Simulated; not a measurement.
Start of a relaxation of fcc Al (1 1 1) on corundum (0 0 1), half a monolayer of O at both interfaces (film strained to the substrate, started from cuts of the bulks and a machine-learned relaxation), prepared with a machine-learned potential:

```xyz
86
Lattice="8.3290 0.0000 0.0001 0.0000 4.8088 -0.0010 1.3884 1.9981 25.9518" Properties=species:S:1:pos:R:3 pbc="T T T"
Al     4.1621     2.4099     2.7811
Al     8.3327     4.8123     2.7870
Al     2.7770     4.8139     1.2374
Al     6.9422     2.4079     1.3165
Al     5.5477     4.8126     2.5260
Al     1.3940     2.4093     2.5163
Al     2.7770     4.8147     4.6565
Al     6.9411     2.4059     4.6620
O      1.2970     0.8130     1.6330
O      5.4568     3.2178     1.6447
O      4.2163     0.8826     1.6353
O      8.3859     3.2903     1.6431
O      4.2639     4.0650     3.8022
O      8.4302     1.6603     3.7990
O      6.8450     4.0655     3.8025
O      2.6817     1.6690     3.7976
O      5.5476     1.4938     3.8010
O      1.3857     3.8997     3.8010
O      6.9831     0.7199     1.6585
O      2.8192     3.1278     1.6321
Al     2.7784     4.8145     7.3413
Al     6.9395     2.4098     7.3445
Al     5.5525     4.8108     5.1518
Al     1.3892     2.4106     5.1487
Al     4.1643     2.4093     6.8320
Al     8.3299     4.8133     6.8285
Al     5.5528     4.8132     9.0255
Al     1.3891     2.4138     9.0198
O      4.0510     0.7374     5.9950
O      8.2160     3.1408     5.9945
O      2.7748     3.3438     5.9939
O      6.9385     0.9380     5.9936
O      2.8910     1.6778     8.1781
O      7.0533     4.0828     8.1761
O      5.4351     1.6713     8.1803
O      1.2730     4.0778     8.1732
O      4.1679     3.8801     8.1793
O      8.3313     1.4765     8.1787
O      1.5051     0.7436     5.9930
O      5.6688     3.1449     5.9958
Al     5.5488     4.8168    11.6581
Al     1.3908     2.4173    11.6445
Al     4.1644     2.4094     9.5177
Al     8.3291     4.8197     9.5100
Al     2.7768     4.8175    11.3918
Al     6.9385     2.4151    11.3830
Al     4.1627     2.4110    12.9344
Al     8.3277     4.8262    12.8773
O      6.8360     5.5644    10.3691
O      2.6766     3.1605    10.3710
O      5.5571     3.3243    10.3726
O      1.3968     0.9226    10.3673
O      1.4801     4.0118    12.5325
O      5.6444     1.6051    12.5412
O      4.1214     4.0974    12.5375
O      8.2847     1.6973    12.4975
O      2.7208     1.5356    12.5399
O      6.8879     3.9398    12.5345
O      4.2585     5.5552    10.3762
O      8.4255     3.1598    10.3632
Al     5.5223     4.7816    16.5084
Al     2.8094     4.7801    16.5234
Al     4.1663     2.3472    16.5026
Al     8.3322     4.7423    16.4841
Al     1.4692     2.4301    16.1475
Al     6.8666     2.4317    16.1471
Al     5.5677     3.1783    18.8528
Al     2.7616     3.1760    18.8557
Al     4.1659     5.5964    18.9278
Al     8.3292     3.1766    18.8623
Al     1.3871     5.5886    18.8283
Al     6.9410     5.5888    18.8227
Al     5.5781     6.4056    21.2795
Al     2.7514     6.4036    21.2816
Al     4.1640     3.9757    21.2255
Al     8.3290     6.3999    21.1916
Al     1.3774     3.9938    21.2894
Al     6.9525     3.9936    21.2866
Al     5.5229     4.7878    23.5972
Al     2.8023     4.7852    23.6080
Al     4.1598     2.3674    23.6398
Al     8.3273     4.7356    23.7154
Al     1.4653     2.4423    23.9036
Al     6.8624     2.4374    23.9065
O      8.3311     1.5089    15.4645
O      8.3307     6.3659    24.6176
```

These are PBE (plane waves to 420 eV, PAW) values and carry that method's errors. Scalar-relativistic, without spin–orbit coupling; the runs are not spin-polarised. Its k-point mesh 3×6×1, Fermi–Dirac width 0.05 eV.

Held fixed: cell quantities a, b, gamma; free forces relaxed under 0.04 eV/Å.

### Question
What does it relax into, and how much energy is released?

### Answer
The energy falls by 4.444 eV, and the end has space group P1.

```xyz
86
Lattice="8.3289 -0.0002 0.0444 -0.0001 4.8085 0.0440 1.5265 2.2410 24.9519" Properties=species:S:1:pos:R:3 pbc="T T T"
Al     4.2232     3.0309     2.5431
Al     8.3934     5.4766     2.9145
Al     3.0232     5.4184     0.7196
Al     6.8481     2.9828     0.8009
Al     5.6061     5.4172     2.3607
Al     1.4786     3.0382     2.2158
Al     2.8528     5.4332     4.4442
Al     6.9712     3.0230     4.4864
O      1.4018     1.3470     1.2889
O      5.5341     3.8631     1.4604
O      4.3453     1.5181     1.3808
O      8.4074     3.8473     1.1881
O      4.3356     4.6726     3.5975
O      8.4860     2.3382     3.5272
O      6.9197     4.6915     3.6033
O      2.7156     2.2812     3.4993
O      5.6406     2.0982     3.5357
O      1.4330     4.5068     3.5378
O      7.1793     1.2996     1.3333
O      2.8831     3.7801     1.3715
Al     2.8152     5.4058     7.1494
Al     6.9807     3.0005     7.1686
Al     5.5856     5.4251     4.9913
Al     1.4546     3.0251     4.9250
Al     4.2027     3.0096     6.6333
Al     8.3734     5.4058     6.6791
Al     5.5809     5.3877     8.8552
Al     1.4195     2.9875     8.8041
O      4.0894     1.3592     5.7257
O      8.2655     3.7468     5.7652
O      2.8263     3.9512     5.7375
O      6.9945     1.5357     5.7381
O      2.9165     2.2660     7.9063
O      7.0847     4.6717     7.9584
O      5.4679     2.2465     7.9282
O      1.3063     4.6557     7.9195
O      4.2086     4.4670     7.9368
O      8.3752     2.0598     7.9383
O      1.5362     1.3401     5.6849
O      5.7144     3.7454     5.7678
Al     5.5697     5.3637    11.4706
Al     1.4018     2.9621    11.4165
Al     4.1924     2.9780     9.3184
Al     8.3553     5.3876     9.3643
Al     2.7909     5.3637    11.1859
Al     6.9599     2.9673    11.1931
Al     4.1680     2.9492    12.7558
Al     8.3427     5.3531    12.7848
O      6.8531     6.1354    10.1692
O      2.6946     3.7261    10.1181
O      5.5877     3.8892    10.1407
O      1.4272     1.4881    10.0923
O      1.4856     4.5527    12.2867
O      5.6420     2.1464    12.3164
O      4.1368     4.6270    12.3235
O      8.3006     2.2293    12.3130
O      2.7385     2.0797    12.2945
O      6.9080     4.4866    12.3290
O      4.2790     6.1073    10.1579
O      8.4453     3.7055    10.1449
Al     5.6209     3.7403    15.6270
Al     2.8989     3.7400    15.5789
Al     4.2660     1.3461    15.5354
Al     8.4434     3.7173    15.7078
Al     1.5651     1.3763    15.5128
Al     6.9780     1.4047    15.6389
Al     5.6038     2.1451    18.0657
Al     2.8787     2.1375    17.9915
Al     4.2367     4.5321    18.0439
Al     8.4092     2.1096    18.0550
Al     1.4846     4.5385    17.9903
Al     7.0089     4.5425    18.0409
Al     5.6399     5.3159    20.5599
Al     2.8623     5.3364    20.5128
Al     4.2666     2.9088    20.5444
Al     8.4352     5.3304    20.4822
Al     1.5022     2.9342    20.4535
Al     7.0366     2.9363    20.4380
Al     5.5738     3.6038    22.9926
Al     2.8726     3.5979    22.8218
Al     4.2287     1.2295    23.0148
Al     8.5112     3.7071    22.8510
Al     1.7086     2.8267    25.0769
Al     7.0893     1.3741    22.8558
O      8.3924     0.5426    14.6385
O      8.1472     5.1419    23.9829
```
